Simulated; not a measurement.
# Several settings converged on AlSb (F-43m, 2 atoms in the cell)

```xyz
2
Lattice="0.0000 3.0608 3.0608 3.0608 0.0000 3.0608 3.0608 3.0608 0.0000" Properties=species:S:1:pos:R:3 pbc="T T T"
Al     0.0000     0.0000     0.0000
Sb     1.5304     1.5304     1.5304
```

Base method: PBE (plane waves, PAW).

Base settings: basis.ecutwfc = 420 eV; kpoints.mp_grid.grid = 7 7 7; hamiltonian.xc = pbe; hamiltonian.pseudopotentials = {kind: paw} (the program's default PAW files); scf.occupations.method = fermi_dirac; scf.occupations.width = 0.01 eV.

The count of work is k-points × plane waves × bands × iterations; it is no time. Core times come from one kind of shared machine, to one figure; runs under 30 s give none.

**Zone-centre phonons against the cutoff**

In this ladder: scf.occupations.method = fixed; scf.occupations.width = default; phonons.method = dfpt; phonons.dielectric = true; phonons.rigid_motions = translations.

The mesh stays at the base's, so the ladder's end is converged at best in this setting alone.

Frequencies are those of the unrelaxed cell, without the LO-TO term of polar crystals.

Only quantities that move along the ladder and can be compared are tabulated.

ε∞ and Born charges come from denser meshes that the program picks itself.

```tsv
basis.ecutwfc	highest zone-centre frequency (cm⁻¹)	largest Born charge (mean of the diagonal) (e)	mean ε∞	core time / last (rough)
210 eV	338.2	1.795	11.682	1
250 eV	316.0	1.823	11.541	1
295 eV	319.3	1.804	11.499	1
355 eV	321.9	1.797	11.488	0.6
420 eV	321.5	1.796	11.486	1
505 eV	321.5	1.796	11.486	0.8
630 eV	321.5	1.796	11.486	1
```

Coarsest basis.ecutwfc that holds the highest zone-centre frequency within 1 cm⁻¹ of the last step, with all finer ones: 355 eV; the step before is off by 2.2 cm⁻¹.

Coarsest basis.ecutwfc that holds the mean ε∞ within 0.05 of the last step, with all finer ones: 295 eV; the step before is off by 0.055.

Coarsest basis.ecutwfc that holds the largest Born charge (mean of the diagonal) within 0.01 e of the last step, with all finer ones: 295 eV; the step before is off by 0.026 e.

**Zone-centre phonons against the mesh**

In this ladder: scf.occupations.method = fixed; scf.occupations.width = default; phonons.method = dfpt; phonons.dielectric = true; phonons.rigid_motions = translations.

Frequencies are those of the unrelaxed cell, without the LO-TO term of polar crystals.

Only quantities that move along the ladder and can be compared are tabulated.

```csv
kpoints.mp_grid.grid,highest zone-centre frequency (cm⁻¹),core time / last (rough)
3 3 3,326.8,0.1
4 4 4,323.5,–
5 5 5,322.2,0.1
6 6 6,321.7,0.1
9 9 9,321.4,0.3
11 11 11,321.3,0.7
14 14 14,321.3,0.8
17 17 17,321.3,1
```

Coarsest kpoints.mp_grid.grid that holds the highest zone-centre frequency within 1 cm⁻¹ of the last step, with all finer ones: 5 5 5, at about 0.1 of the last step's time; the step before is off by 2.2 cm⁻¹.

**The size of a vacancy's supercell**

On AlSb (F-43m, 4 atoms in the cell), and larger cells.

Steps: 2 x 1 x 1 supercell, one Sb atom taken out, nothing relaxed; 2 x 2 x 1 supercell, one Sb atom taken out, nothing relaxed; and so on, with the mesh thinned in proportion. No starting moments were set, though the neutral vacancy leaves an odd number of electrons. Cell shape and mesh change along with the size, so agreement between the last two steps doesn't prove the limit of an isolated vacancy.

Only quantities that move along the ladder and can be compared are tabulated.

```tsv
atoms	energy of the cell with the vacancy less the whole one (holds the removed atom on the program's zero: only its change counts) (eV)	count of work / last	core time / last (rough)
4	6487.273	0.082	–
8	6487.597	0.20	0.3
16	6487.658	0.17	0.3
24	6487.930	0.83	0.7
36	6488.124	1.6	2
54	6488.148	1.0	1
```

Smallest size that holds the energy of the cell with the vacancy less the whole one (holds the removed atom on the program's zero: only its change counts) within 0.05 eV of the last step, with all finer ones: 36; the step before is off by 0.22 eV.

On the base run: the starting cell has typed, rounded lattice constants, without a prior relaxation at this level. Its lattice was rescaled by up to half a per cent.

Keys are those of the program.
